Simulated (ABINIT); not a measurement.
Input and output of a self-consistent single point for Cu3N (Pm-3m, 4 atoms in the cell) (ABINIT).

Method: PBE+U, PAW (JTH v2.0 PBE PAW) (plane waves; ABINIT).

```yaml
crystal:
  lattice:
    - [3.74986, 0.00000, 0.00000]
    - [0.00000, 3.74986, 0.00000]
    - [0.00000, 0.00000, 3.74986]
  atoms:
    - { symbol: Cu, position: [0.00000, 0.00000, 0.50000] }
    - { symbol: Cu, position: [0.50000, 0.00000, 0.00000] }
    - { symbol: Cu, position: [0.00000, 0.50000, 0.00000] }
    - { symbol: N, position: [0.00000, 0.00000, 0.00000] }
```

Reference input (self-consistent single point, DFT, PBE, plane waves, PAW (JTH v2.0 PBE PAW)): pseudos = [Cu.GGA_PBE-JTH.xml, N.GGA_PBE-JTH.xml]; ecut = 60 Ry; pawecutdg = 120 Ry; pawxcdev = 0; ixc = 11; occopt = 3; tsmear = 0.00499791 Ha; ngkpt = 6 6 6; nshiftk = 1; shiftk = 0 0 0; potentials = JTH v2.0 PBE PAW; nband = 40. This run's input differs from it in these lines:

```diff
@@ -21,2 +21,6 @@
 ixc 11
+usepawu 1
+lpawu 2 -1
+upawu 2 0 eV
+jpawu 0 0 eV
 occopt 3
```

Output, abridged:

```
--- !BeginCycle
solver: {iscf: 17, nstep: 50, nline: 4, wfoptalg: 10, }
tolerances: {toldfe: 1.00E-09, }
...

     iter   Etot(hartree)      deltaE(h)  residm     nres2
 ETOT  1  -598.19648793634    -5.982E+02 3.925E+01 5.059E+01
 ETOT  2  -603.86980720571    -5.673E+00 1.674E-01 4.895E+01
 ETOT  3  -603.78014581481     8.966E-02 3.039E-02 4.380E+00
 ETOT  4  -603.77159524963     8.551E-03 9.434E-02 1.575E+00
 ETOT  5  -603.77066222550     9.330E-04 4.469E-03 3.466E-01
   [... 7 lines left out ...]
 ETOT 13  -603.76974109355     8.138E-09 2.486E-04 4.092E-06
 ETOT 14  -603.76974108838     5.169E-09 3.036E-04 1.019E-07
 ETOT 15  -603.76974108878    -3.981E-10 6.447E-05 1.586E-07
 ETOT 16  -603.76974108850     2.724E-10 6.287E-05 4.808E-09
 At SCF step   16, etot is converged :
  for the second time, diff in etot=  2.724E-10 < toldfe=  1.000E-09

 Cartesian components of stress tensor (hartree/bohr^3)
  sigma(1 1)= -2.75747906E-04  sigma(3 2)=  0.00000000E+00
  sigma(2 2)= -2.75747906E-04  sigma(3 1)=  0.00000000E+00
  sigma(3 3)= -2.75747906E-04  sigma(2 1)=  0.00000000E+00

 ----iterations are completed or convergence reached----

 reduced coordinates (array xred) for    4 atoms
       0.000000000000      0.000000000000      0.500000000000
       0.500000000000      0.000000000000      0.000000000000
       0.000000000000      0.500000000000      0.000000000000
       0.000000000000      0.000000000000      0.000000000000
 cartesian forces (eV/Angstrom) at end:
    1     -0.00000000000000    -0.00000000000000    -0.00000000000000
   [... lines left out ...]
 Fermi (or HOMO) energy (hartree) =   0.19345   Average Vxc (hartree)=  -0.38735
   [... lines left out ...]
'-kT*entropy'       : -7.50118148930750E-04
total_energy        : -6.03769741889021E+02
total_energy_eV     : -1.64294102095953E+04
...

-Cartesian components of stress tensor (GPa)         [Pressure=  8.1128E+00 GPa]
- sigma(1 1)= -8.11278213E+00  sigma(3 2)=  0.00000000E+00
- sigma(2 2)= -8.11278213E+00  sigma(3 1)=  0.00000000E+00
- sigma(3 3)= -8.11278213E+00  sigma(2 1)=  0.00000000E+00

 Calculation completed.
```

The run converged in 16 iterations. Against the reference run the pressure goes from 7.92 to 8.11 GPa.

The starting cell comes from a database of computed structures (which also holds hypothetical and non-ambient phases and stackings), without a prior relaxation at this level. Its lattice was rescaled by a random factor within 2.5 % of one. Spin polarisation is off. The U value is a test value, and it acts on the Cu 3d shell, which is formally full here (Cu(I), d10). With a pressure of about 8 GPa the cell is away from its equilibrium volume at this level. The run gives no clean gap (levels at the Fermi energy touch, overlap or are partly filled at this smearing), which alone does not show that the compound is a metal.
